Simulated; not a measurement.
Starting structure for a constructed model of the (110) surface of bcc Ta, a cell of two sites (a+b, b-a) layer of S, one a cell, on the site that continues the host's stacking (bottom of the slab: a bare face, its two planes held).

```xyz
13
Lattice="1.9162 2.7100 0.0000 -3.8325 2.7100 0.0000 0.0000 0.0000 30.5000" Properties=species:S:1:pos:R:3 pbc="T T T"
Ta     0.9581     1.3550     8.2119
Ta    -1.9162     1.3550     8.2119
Ta     0.0000     0.0000    10.5589
Ta    -0.9581     2.7100    10.5589
Ta     0.9581     1.3550    12.9058
Ta    -1.9162     1.3550    12.9058
Ta     0.0000     0.0000    15.2527
Ta    -0.9581     2.7100    15.2527
Ta     0.9581     1.3550    17.5996
Ta    -1.9162     1.3550    17.5996
Ta     0.0000     0.0000    19.9465
Ta    -0.9581     2.7100    19.9465
S      0.9581     1.3550    22.2881
```

These are PBE (plane waves to 420 eV, PAW) values and carry that method's errors.

Model: 13-atom slab, 14.1 Å thick at the start, 11x8x1 mesh, Fermi-Dirac 0.1 eV, dipole correction, 4 atoms held, the rest relaxed; symmetry of the start imposed; no spin, no spin-orbit, no U. Held atoms (counted from 1): 1, 2, 3, 4.

Task: Which atoms move most when this structure relaxes, how far, and what energy is gained?

Result: the energy falls by 1.52 eV. It is one candidate, not shown to be the stable structure of the face. Moves over a fifth of the largest (Å, atoms counted from 1):

```json
[
 {"atom": "S13", "Δx": "0.00", "Δy": "0.00", "Δz": "-0.64"}
]
```

Path of the relaxation:

```
step  E − E_final (eV)  largest force component (eV/Å)
----  ----------------  ------------------------------
1                1.523                           3.868
2                0.528                           2.909
3                0.113                           0.681
4                0.028                           0.531
5                0.000                           0.045
6                0.000                           0.012
```
